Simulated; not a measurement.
Mg3Sb2 under a change: Sb → Mo

The reference is Mg3Sb2 (space group P-3m1, No. 164; a = 4.596 Å, c = 7.272 Å).

Perturbation: Mo takes the place of Sb on all its sites; the structure is relaxed again.

Computed with Kohn–Sham DFT with the PBE functional, run with PAW and 420 eV plane waves, no SOC, earlier PAW set. Settings: 12×12×8 k-points, 0.05 eV Fermi–Dirac smearing, for the changed cell.

```csv
quantity,base,changed,shift
density,3.95 g/cm³,4.13 g/cm³,+0.18 g/cm³
lattice parameter a,4.596 Å,4.619 Å,+0.0235 Å
c/a ratio,1.582,1.248,-0.3346
space group,P-3m1 (No. 164),P-3m1 (No. 164),–
band gap,0.15 eV,zero,–
```

Cost of the whole job for the changed cell (relaxation, final SCF and bands): about 5 core-minutes (a rough figure).

Spin-orbit coupling, missing from the scalar runs, can matter with Sb. No phonon test of stability was made. As relaxed here, Mg3Mo2 is a hypothetical phase, not in the database extracts checked. All final runs are without spin polarisation. Mg3Mo2 changed shape or symmetry markedly on relaxing and may have left the parent's structure type. Mg3Mo2 has a high density of states at the Fermi level and may be magnetic at this level. The zero or small gap of Mg3Sb2 can change with the level of theory.
